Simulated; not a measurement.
Start from BeSe in the zinc blende structure (space group F-43m, No. 216; a = 5.0816 Å). Axes: x, y, z lie along the cube axes.

Level of theory: LDA, PAW, cutoff 420 eV, spin-orbit coupling left out.

Strains are applied to the cell and any free atomic positions relax.

One change was made to it. Results:

| quantity | base | after |
|---|---|---|
| shortest interatomic distance | 2.200 Å | 2.208 Å |
| smallest direct gap | 4.43 eV | 4.34 eV |

Problem. Name the change that was made.
A. uniaxial strain ε_zz = −2.50 %
B. uniaxial strain ε_zz = −2.00 %
C. uniaxial strain ε_zz = +0.50 %
D. uniaxial strain ε_zz = +1.50 %
E. uniaxial strain ε_zz = +1.00 %

Solution. E, uniaxial strain ε_zz = +1.00 %. For comparison, the smallest direct gap in the other runs: uniaxial strain ε_zz = +0.50 % gives 4.39 eV; uniaxial strain ε_zz = +1.50 % gives 4.29 eV; uniaxial strain ε_zz = −2.00 % gives 4.51 eV; uniaxial strain ε_zz = −2.50 % gives 4.53 eV.

No phonon test of stability was made.
